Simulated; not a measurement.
The work function (top / bottom face where they differ) in a series of structures.

Cell A: a slab of Ag (fcc, Fm-3m) cut along (111), 4 atoms, hexagonal cell of 2.93 Å (7.4 Å²), symmetry P-3m1 within 0.02 Å, 7.1 Å thick under 16 Å of vacuum, in-plane vectors held at the crystal's; planes from bottom to top: Ag × 4; all atoms within 0.5 Å of the crystal's sites, in a cell too small to show a reconstruction; spin state with PBE: run without spin, k-point mesh 18×18×1.
```xyz
4
Lattice="2.9330 0.0000 0.0000 1.4665 2.5400 0.0000 0.0000 0.0000 23.1843" Properties=species:S:1:pos:R:3 pbc="T T T"
Ag     2.9330     1.6934     8.0262
Ag     2.9330     0.0000    10.4083
Ag     1.4665     0.8467    12.7760
Ag     2.9330     1.6934    15.1581
```

Cell B: a slab of Ag (fcc, Fm-3m) cut along (111), 9 atoms, hexagonal cell of 2.93 Å (7.4 Å²), symmetry P-3m1 within 0.02 Å, 19.1 Å thick under 16 Å of vacuum, in-plane vectors held at the crystal's; planes from bottom to top: Ag × 9; all atoms within 0.5 Å of the crystal's sites, in a cell too small to show a reconstruction; spin state with PBE: run without spin, k-point mesh 18×18×1.
```xyz
9
Lattice="2.9330 0.0000 0.0000 1.4665 2.5400 0.0000 0.0000 0.0000 35.1581" Properties=species:S:1:pos:R:3 pbc="T T T"
Ag     2.9330     1.6934     8.0374
Ag     4.3995     2.5400    10.4196
Ag     1.4665     0.8467    12.7972
Ag     2.9330     1.6934    15.1879
Ag     0.0000     0.0000    17.5791
Ag     1.4665     0.8467    19.9702
Ag     2.9330     1.6934    22.3609
Ag     2.9330     0.0000    24.7386
Ag     1.4665     0.8467    27.1208
```

Cell C: a slab of Ag (fcc, Fm-3m) cut along (111), 25 atoms, hexagonal cell of 2.93 Å (7.4 Å²), symmetry P-3m1 within 0.02 Å, 57.4 Å thick under 16 Å of vacuum, in-plane vectors held at the crystal's; planes from bottom to top: Ag × 25; all atoms within 0.5 Å of the crystal's sites, in a cell too small to show a reconstruction; spin state with PBE: run without spin, k-point mesh 18×18×1.
```xyz
25
Lattice="2.9330 0.0000 0.0000 1.4665 2.5400 0.0000 0.0000 0.0000 73.4744" Properties=species:S:1:pos:R:3 pbc="T T T"
Ag     2.9330     1.6934     8.0396
Ag     4.3995     2.5400    10.4213
Ag     1.4665     0.8467    12.7997
Ag     2.9330     1.6934    15.1896
Ag     4.3995     2.5400    17.5840
Ag     1.4665     0.8467    19.9762
Ag     2.9330     1.6934    22.3715
Ag     4.3995     2.5400    24.7647
Ag     1.4665     0.8467    27.1598
Ag     2.9330     1.6934    29.5535
Ag     4.3995     2.5400    31.9489
Ag     1.4665     0.8467    34.3423
Ag     2.9330     1.6934    36.7372
Ag     4.3995     2.5400    39.1321
Ag     1.4665     0.8467    41.5255
Ag     2.9330     1.6934    43.9209
Ag     2.9330     0.0000    46.3146
Ag     1.4665     0.8467    48.7096
Ag     2.9330     1.6934    51.1029
Ag     4.3995     2.5400    53.4982
Ag     1.4665     0.8467    55.8903
Ag     2.9330     1.6934    58.2847
Ag     2.9330     0.0000    60.6747
Ag     1.4665     0.8467    63.0531
Ag     2.9330     1.6934    65.4347
```

Plane-wave PAW calculations with the program, its default PAW set, cutoff 420 eV, 500 eV for r2SCAN. The structures are at rest with PBE, within the held lattices; other levels are single points on them. Neutral cells; Fermi-Dirac smearing of at most 0.10 eV in the solids, energies taken to zero width. The lattices are those relaxed with PBE, so at other levels the solids can be strained, which adds to the spread. Larger cells are relaxed from a start prepared with the learned potential CHGNet till forces fall under 0.03 eV/Å, which some starts already meet. The structures are the rest points that the relaxations reached, not proven lowest. Values are for these cell sizes. The runs are scalar-relativistic, without spin-orbit coupling. A dispersion term ran beside these levels; it doesn't touch the electrons. Vacuum level less Fermi level; the slabs are metallic.

**Question.** Give the work function (top / bottom face where they differ) (eV) at the level r2SCAN, cell by cell.

**Answer.** 
| cell | r2SCAN |
|---|---|
| A | 4.44 |
| B | 4.36 |
| C | 4.36 |

With r2SCAN the top face's value is lowest for B and C and highest for A.

**Question.** How do the other levels compare?

**Answer.** 
```json
[
 {"cell": "A", "PBE": "4.48"},
 {"cell": "B", "PBE": "4.41"},
 {"cell": "C", "PBE": "4.41"}
]
```

With PBE the top face's value is lowest for B and C and highest for A.
